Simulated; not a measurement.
Cl interstitial in fcc Ag. These are PBE, PAW (plane waves to 420 eV) values and carry that method's errors.

Input file:

Input:
```yaml
crystal:
  lattice:
    - [8.29685936, 0.0, 0.0]
    - [0.0, 8.29685936, 0.0]
    - [0.0, 0.0, 8.29685936]
  atoms:
    - { symbol: Ag, position: [-0.0011292022, -0.0011292022, -0.0032414488] }
    - { symbol: Ag, position: [-0.0368323094, 0.2868323094, 0.2131676906] }
    - { symbol: Ag, position: [0.2868323094, -0.0368323094, 0.2131676906] }
    - { symbol: Ag, position: [0.2511292022, 0.2511292022, -0.0032414488] }
    - { symbol: Ag, position: [-0.0368323094, -0.0368323094, 0.5368323094] }
    - { symbol: Ag, position: [-0.0011292022, 0.2511292022, 0.7532414488] }
    - { symbol: Ag, position: [0.2511292022, -0.0011292022, 0.7532414488] }
    - { symbol: Ag, position: [0.2868323094, 0.2868323094, 0.5368323094] }
    - { symbol: Ag, position: [-0.0011950939, 0.509335336, -0.009335336] }
    - { symbol: Ag, position: [-0.0011292022, 0.7467585512, 0.2488707978] }
    - { symbol: Ag, position: [0.2511292022, 0.5032414488, 0.2488707978] }
    - { symbol: Ag, position: [0.2511950939, 0.740664664, -0.009335336] }
    - { symbol: Ag, position: [-0.0011292022, 0.5032414488, 0.5011292022] }
    - { symbol: Ag, position: [-0.0011950939, 0.740664664, 0.759335336] }
    - { symbol: Ag, position: [0.2511950939, 0.509335336, 0.759335336] }
    - { symbol: Ag, position: [0.2511292022, 0.7467585512, 0.5011292022] }
    - { symbol: Ag, position: [0.509335336, -0.0011950939, -0.009335336] }
    - { symbol: Ag, position: [0.5032414488, 0.2511292022, 0.2488707978] }
    - { symbol: Ag, position: [0.7467585512, -0.0011292022, 0.2488707978] }
    - { symbol: Ag, position: [0.740664664, 0.2511950939, -0.009335336] }
    - { symbol: Ag, position: [0.5032414488, -0.0011292022, 0.5011292022] }
    - { symbol: Ag, position: [0.509335336, 0.2511950939, 0.759335336] }
    - { symbol: Ag, position: [0.740664664, -0.0011950939, 0.759335336] }
    - { symbol: Ag, position: [0.7467585512, 0.2511292022, 0.5011292022] }
    - { symbol: Ag, position: [0.5001313016, 0.5001313016, -0.0001313016] }
    - { symbol: Ag, position: [0.509335336, 0.740664664, 0.2488049061] }
    - { symbol: Ag, position: [0.740664664, 0.509335336, 0.2488049061] }
    - { symbol: Ag, position: [0.7498686984, 0.7498686984, -0.0001313016] }
    - { symbol: Ag, position: [0.509335336, 0.509335336, 0.5011950939] }
    - { symbol: Ag, position: [0.5001313016, 0.7498686984, 0.7501313016] }
    - { symbol: Ag, position: [0.7498686984, 0.5001313016, 0.7501313016] }
    - { symbol: Ag, position: [0.740664664, 0.740664664, 0.5011950939] }
    - { symbol: Cl, position: [0.125, 0.125, 0.375] }
  host:
    repeats: [2, 2, 2]
    atoms:
      - { symbol: Ag, position: [0.0, 0.0, 0.0] }
      - { symbol: Ag, position: [0.0, 0.5, 0.5] }
      - { symbol: Ag, position: [0.5, 0.0, 0.5] }
      - { symbol: Ag, position: [0.5, 0.5, 0.0] }
basis:
  ecutwfc: 420
  ecutrho_ratio: 4
  xc_grid: 2
kpoints:
  mp_grid: { grid: [6, 6, 6], shift: [0.5, 0.5, 0.5] }
hamiltonian:
  xc: pbe
  dispersion: none
  pseudopotentials: { kind: paw }
scf:
  n_extra_bands: 71
  occupations: { method: fermi_dirac, width: 0.05 }
checkpoint:
  read: qp0m0.run
  write: qp0m0.mesh.run
  write_every: 1000
  write_wavefunctions: false
output:
  forces: true
  eigenvalues: true
  eigenstates:
    kpoints:
      - [0.0, 0.0, 0.0]
    e_range: [-1.0, 1.0]
    localisation: true
```

Program output, shortened and rounded:

```
WARN dft: RAYON_NUM_THREADS=4 ignored (pool sized by the plan → 4); use --threads N
Pseudopotentials: kind: paw
Pseudopotential: Ag, paw, valence charge 19
Pseudopotential: Cl, paw, valence charge 7
Functional definition: PBE
Crystal: 33 atoms, lattice volume = 571.138 Å³
Basis set: ecut = 420 eV, 11075 PW (Γ), exchange–correlation on 120×120×120 points (8 copies of the dense FFT grid, shifted against one another)
Bands: 379, of which v1, the nominal top of the filled ones, is band 308 counted from 1 (307 counted from 0)
Symmetry: 24 space group operations
Space group: P-43m (ITA 215), of the structure as read, at distance tolerance 8.3e-5 Å
k-points: 10 of 216 (time reversal used)
Initial density: read from a saved state, or passed on in memory by an earlier SCF of this step, an earlier step, the calling program or the single point that …
Stability of the state it starts from, as read at its close in the unpolarized treatment …
Initial wavefunctions: pseudopotential atomic-orbital guess
Eigensolver: davidson
Functional: x = pbe(κ = 0.804, μ = 0.219515), c = pbe(β = 0.066725)
iter 1 solved again at ethr=9.09e-9 eV; its pass at ethr=3.10e-3 eV (dr2=5.59e-5 eV) is discarded
SCF iter   1: F=—  HF=-243974.304136 eV  |F-HF|=—  |Δ(HF+E_count)|=         —  Δρ=1.20e-6  dr2=3.59e-8  ethr=9.09e-9  ⟨swp⟩=4.0  Hψ=22312  notcnv=0
all-band conjugate gradients solve this SCF's bands
preconditioner: auto → Kerker (q_TF=auto, 2.762 Å⁻¹)
SCF iter   2: F=-243974.304136 eV  HF=-243974.304136 eV  |F-HF|=8.61e-9  |Δ(HF+E_count)|=   1.01e-7  Δρ=7.52e-7  dr2=1.04e-8  ethr=5.84e-12  ⟨swp⟩=8.3  Hψ=16236  notcnv=0
SCF 1 converged in 2 iterations: F = -243974.304136 eV  dr2 = 1.04e-8
NSCF: frozen V_eff on 1 k-points
SCF converged after 2 iterations
Stability not checked: this state was not tested for a lower state beside it, because too few of the mixer's solves of this state at the end of the SCF gave a …
Free energy (F): -243974.304136 eV
Harris-Foulkes:  -243974.304136 eV  (|F-HF|=8.61e-9)
Internal energy: -243974.232580 eV  (E = F + TS)
E sigma→0 (E₀):  -243974.268358 eV
Entropy (-TS):   -0.071556 eV (-2.168 meV/atom)
Fermi energy:    16.870291 eV
--- Per-component energies (eV) ---
  E_band       = -7766.821397
  E_kinetic    = 17053.546760
  E_local      = -73103.699455  (includes V_loc(G=0)·N_el)
  E_nonlocal   = 2589.202505
  E_hartree    = 33254.415478
  E_xc         = -6029.966107
  E_vxc        = -7648.622049  (∫ρ·V_xc dr)
  E_paw        = -125524.394608  (= ΣΔE_a)
  E_vpaw       = -13166.095647  (= ΣTr[D̂ρ^β])
  E_aug_tail   = 0.010295  (compensation charges beyond the density's cutoff)
  E_ewald      = -92213.347448
  E_smearing   = -0.071556  (= −TS)
  E_closure    = -0.000000  (closes the sum)
  Σ components = -243974.304136   (vs F -243974.304136, Δ=0.00e0)
  [band-id]    e_kinetic+e_local+e_nonlocal+2·e_hartree+e_vxc+e_vpaw+e_augmentation_tail = -7766.826635   (vs E_band -7766.821397, Δ=-5.24e-3)
--- Forces (eV/Å), atoms counted from 1 ---
  atom   1  Ag     0.00156807     0.00156807    -0.00159929
  atom   2  Ag    -0.01121130     0.01121130    -0.01121130
  atom   3  Ag     0.01121130    -0.01121130    -0.01121130
  atom   4  Ag    -0.00156807    -0.00156807    -0.00159929
  atom   5  Ag    -0.01121130    -0.01121130     0.01121130
  atom   6  Ag     0.00156807    -0.00156807     0.00159929
  atom   7  Ag    -0.00156807     0.00156807     0.00159929
  atom   8  Ag     0.01121130     0.01121130     0.01121130
  atom   9  Ag     0.00010346    -0.00878867     0.00878867
  atom  10  Ag     0.00156807    -0.00159929     0.00156807
  atom  11  Ag    -0.00156807     0.00159929     0.00156807
  atom  12  Ag    -0.00010346     0.00878867     0.00878867
  atom  13  Ag     0.00156807     0.00159929    -0.00156807
  atom  14  Ag     0.00010346     0.00878867    -0.00878867
  atom  15  Ag    -0.00010346    -0.00878867    -0.00878867
  atom  16  Ag    -0.00156807    -0.00159929    -0.00156807
  atom  17  Ag    -0.00878867     0.00010346     0.00878867
  atom  18  Ag     0.00159929    -0.00156807     0.00156807
  atom  19  Ag    -0.00159929     0.00156807     0.00156807
  atom  20  Ag     0.00878867    -0.00010346     0.00878867
  atom  21  Ag     0.00159929     0.00156807    -0.00156807
  atom  22  Ag    -0.00878867    -0.00010346    -0.00878867
  atom  23  Ag     0.00878867     0.00010346    -0.00878867
  atom  24  Ag    -0.00159929    -0.00156807    -0.00156807
  atom  25  Ag    -0.00497980    -0.00497980     0.00497980
  atom  26  Ag    -0.00878867     0.00878867     0.00010346
  atom  27  Ag     0.00878867    -0.00878867     0.00010346
  atom  28  Ag     0.00497980     0.00497980     0.00497980
  atom  29  Ag    -0.00878867    -0.00878867    -0.00010346
  atom  30  Ag    -0.00497980     0.00497980    -0.00497980
  atom  31  Ag     0.00497980    -0.00497980    -0.00497980
  atom  32  Ag     0.00878867     0.00878867    -0.00010346
  atom  33  Cl    -0.00000000     0.00000000     0.00000000
  max |Σ_I F_I| component: 3.64e-17 eV/Å
--- Band table (eV; the first three rows and the last of 10) ---
  k-point 0: bands = [bands 297 to 318 of 379] ["14.3864", "14.3864", "14.5072", "15.4014", "15.4014", "15.7361", "16.0696", "16.0696", "16.0887", "16.0902", "16.3922", "16.3922", "16.3981", "16.7605", "16.7605", "17.2581", "17.3912", "17.3912", "17.8336", "18.4282", "18.4282", "18.9547"]
  k-point 1: bands = [bands 297 to 318 of 379] ["14.3629", "14.3697", "14.8305", "14.8472", "15.0785", "15.4878", "15.4979", "15.8460", "16.0150", "16.2677", "16.2898", "16.7285", "16.7553", "16.9449", "17.2352", "17.3020", "17.6224", "17.9757", "17.9965", "18.3832", "18.7505", "19.2301"]
  k-point 2: bands = [bands 297 to 318 of 379] ["14.2945", "14.5575", "14.6178", "14.8119", "15.0156", "15.2967", "15.4836", "15.5610", "15.9545", "16.2456", "16.2680", "16.4096", "16.9415", "17.0020", "17.0552", "17.8104", "18.1620", "18.4297", "18.9388", "19.0795", "19.2062", "19.4225"]
  k-point 9: bands = [bands 297 to 318 of 379] ["14.2006", "14.4968", "14.4968", "14.6329", "16.5706", "16.5706", "16.8182", "16.9879", "16.9879", "17.0460", "17.2114", "17.2114", "17.3279", "17.5958", "17.5958", "17.6628", "17.9455", "17.9455", "18.1985", "18.1985", "18.3338", "18.4114"]
```
